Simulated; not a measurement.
CsCl-type TiRu was calculated with r²SCAN+rVV10 (plane waves, PAW).

Run with plane-wave cutoff 500 eV, 18×18×18 k mesh, Fermi–Dirac smearing 0.1 eV, no spin polarisation, scalar-relativistic PAW data made under PBE.

Computed at the level's own relaxed cell.

Task: What does this level give for the volume per atom and equilibrium lattice constant a?

Result: 
* **volume per atom**: 14.30 Å³/atom
* **equilibrium lattice constant a**: 3.058 Å

The run finds no gap.

The computed numbers hold no vibrational or temperature effects.

Computing time: roughly 40 core-seconds.
